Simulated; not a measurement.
The reference is AlAs in the zinc blende structure (space group F-43m, No. 216).

```xyz
2
Lattice="0.0000 2.8374 2.8374 2.8374 0.0000 2.8374 2.8374 2.8374 0.0000" Properties=species:S:1:pos:R:3 pbc="T T T"
As     1.4187     1.4187     1.4187
Al     0.0000     0.0000     0.0000
```

Cartesian axes are those of the cell as printed.

Method: Kohn–Sham DFT with the PBEsol functional, run with PAW and 420 eV plane waves, no SOC.

Strains are applied to the cell and any free atomic positions relax.

One change was made to it. Results:

```csv
quantity,base,after
"pressure (mean of the normal stresses, compression positive)",0.0 kbar,-10.2 kbar
band gap,1.34 eV,1.23 eV
```

Problem. What was done to the base?
A. strain tensor (xx, yy, zz, yz, xz, xy) = (−0.54, −0.51, +1.19, +0.15, +0.10, −0.54) %
B. strain tensor (xx, yy, zz, yz, xz, xy) = (+1.44, +0.47, −0.44, +0.48, +0.60, −0.40) %
C. strain tensor (xx, yy, zz, yz, xz, xy) = (+1.63, +2.45, +0.69, −0.32, +1.10, +1.36) %
D. isotropic strain +2.38 %

Solution. B, strain tensor (xx, yy, zz, yz, xz, xy) = (+1.44, +0.47, −0.44, +0.48, +0.60, −0.40) %. For comparison, the pressure in the other runs: strain tensor (xx, yy, zz, yz, xz, xy) = (−0.54, −0.51, +1.19, +0.15, +0.10, −0.54) % gives -1.0 kbar; strain tensor (xx, yy, zz, yz, xz, xy) = (+1.63, +2.45, +0.69, −0.32, +1.10, +1.36) % gives -30.6 kbar; isotropic strain +2.38 % gives -43.8 kbar.

No phonon test of stability was made.
